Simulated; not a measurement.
B on the Si site (B_Si) in metastable Si (P6_3/mmc) (start: the Si site; 96-site cell, 2×2×2 shifted sampling), host crystal and elements as references (Δμ(Si) = 0.011 eV, Δμ(B) = 0.00 eV; B taken from its element, since no compound that bounds it was computed at this level; only phases computed here count, gases as isolated molecules at 0 K). Calculation: PBE, PAW (plane waves to 420 eV). In charge state −1 (not spin-polarised) the formation energy is 0.66 eV with the Fermi level at the valence-band maximum (a rough value, since the potential alignment of the charged cell is doubtful); take the Fermi level 0.30 eV above it, where this charge is the stable one. The crystal has 4.89 × 10^22 Si sites per cm³.

Task: Estimate the equilibrium concentration at 900 K in the dilute limit, leaving out vibrational entropy and degeneracy.

Result: E_f = 0.66 + (−1)(0.3) = 0.36 eV; kT = 0.0776 eV; c = N exp(−E_f / kT) = 4.89 × 10^22 × exp(−4.6) ≈ 5 × 10^20 cm^-3. An error of 0.2 eV in E_f moves this by a factor of 13.
